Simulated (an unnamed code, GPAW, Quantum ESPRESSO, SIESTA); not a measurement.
# Code comparison for TiC (P1, 2 atoms in the cell)

Self-consistent single point, at a second geometry (atoms moved at random). First geometry:

```yaml
crystal:
  lattice:
    - [0.00000, 2.17799, 2.17799]
    - [2.17799, 0.00000, 2.17799]
    - [2.17799, 2.17799, 0.00000]
  atoms:
    - { symbol: Ti, position: [0.00000, 0.00000, 0.00000] }
    - { symbol: C, position: [0.50000, 0.50000, 0.50000] }
```

Second geometry:
```
TiC
1.0
    0.00000     2.17799     2.17799
    2.17799     0.00000     2.17799
    2.17799     2.17799     0.00000
Ti C
1 1
Direct
  0.99615   0.98897   0.02485
  0.50385   0.51103   0.47515
```

Shared settings, as the unnamed code writes them: kpoints.mp_grid.grid = 13 13 13; scf.occupations.method = gaussian; scf.occupations.width = 0.0147 Ry. Potentials and cutoffs stand in the table.

| code | model | ΔF from the first geometry (meV/atom) | pressure (GPa) | largest force (eV/Å) | cutoff |
|---|---|---|---|---|---|
| SIESTA | GGA PBE, numerical atomic orbitals DZP, PseudoDojo PBE standard norm-conserving potentials (rewritten from UPF to PSML) | 33.4 | -3.84 | 1.011 | grid 400 Ry |
| unnamed code | PBE, default PAW files | 33.8 | -2.30 | 1.019 | default |
| GPAW | PBE, GPAW PAW datasets PBE (gpaw-data 1.0.1) | 34.2 | – | 1.033 | 950 eV |
| Quantum ESPRESSO | PBE, SSSP 1.1.2 precision (PBE) pseudopotentials | 33.8 | -2.11 | 1.021 | 65 Ry |

A dash marks a value that a program does not give, or that is left out as unsure.

On the unnamed code's run: spin polarisation is off.

The spread over the programs that give each value: ΔF from the first geometry within 0.8 meV/atom; pressure within 1.73 GPa; largest force within 0.022 eV/Å.

SIESTA uses small atom-centred bases, whose incompleteness enters pressures, forces and empty levels differently from a plane-wave cutoff. The unnamed code's pressure is given at a fixed set of plane waves, as the other plane-wave codes print theirs; with its correction for the finite basis it is -2.03 GPa (the shift of 0.27 GPa shows how far the cutoff is from converged). The pressure of GPAW is left out: its cutoff lies under the one at which its stress was checked. In the pressure, SIESTA (by 1.63) lies more than 1 GPa from the median of the plane-wave programs.

The starting cell has typed, rounded lattice constants, without a prior relaxation at this level. Its lattice was rescaled by a random factor within 2.5 % of one. For this run, on top of that: atoms moved at random.

Left out of this page: FLEUR (not drawn, or without a comparable value).

Keys are those of the unnamed code.
